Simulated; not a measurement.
**A computed series for PbTiO3: response to strain**

Base system: PbTiO3 in the cubic perovskite structure (space group Pm-3m, No. 221).

```xyz
5
Lattice="3.9350 0.0000 0.0000 0.0000 3.9350 0.0000 0.0000 0.0000 3.9350" Properties=species:S:1:pos:R:3 pbc="T T T"
Pb     0.0000     0.0000     0.0000
Ti     1.9675     1.9675     1.9675
O      0.0000     1.9675     1.9675
O      1.9675     1.9675     0.0000
O      1.9675     0.0000     1.9675
```

Strains are applied to the cell and any free atomic positions relax.

Calculations: plane-wave PAW DFT at the r2SCAN level (unnamed code 500 eV), spin-orbit coupling left out.

| isotropic strain (%) | pressure (GPa) |
|---|---|
| -1.05 | 6.5 |
| -0.68 | ? |
| 0 | 0.0 |
| 0.43 | -2.4 |
| 1.2 | -6.4 |

**Question.** Fit P = P₀ − Bδ + Cδ² with δ = (1 + ε)³ − 1 to the rows shown and predict the withheld row.

**Answer.** Least squares on the printed values gives P₀ = 0.0 GPa, B = 193 GPa, C = 477 GPa (largest residual 0.0 GPa); this predicts 4.1 GPa, and the run gives 4.1 GPa, in agreement.

No phonon test of stability was made. All final runs are without spin polarisation. Many cubic perovskites are stable only at high temperature; tilts and polar distortions were not tested. This is not the structure that PbTiO3 has at room temperature and ambient pressure.
